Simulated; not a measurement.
Start of a relaxation of a one-dimensional Rb body, 1 atoms a period:

```
CELL_PARAMETERS angstrom
     11.00000     0.00000     0.00000
      0.00000    11.00000     0.00000
      0.00000     0.00000     4.35697
ATOMIC_POSITIONS crystal
  Rb 0.50000 0.50000 0.00000
```

Computed with PBE (plane waves to 420 eV, PAW). Mesh 1×1×70. No spin polarisation. One-dimensional cell, images about 11 Å apart. A hypothetical model. Fermi–Dirac width 0.02 eV. Atoms and the period are free.

Task: What does it relax into, and how much energy is released?

Result: The free energy falls by 0.004 eV a period.

```
CELL_PARAMETERS angstrom
     11.00000     0.00000     0.00000
      0.00000    11.00000     0.00000
      0.00000     0.00000     4.50562
ATOMIC_POSITIONS crystal
  Rb 0.50000 0.50000 0.00000
```
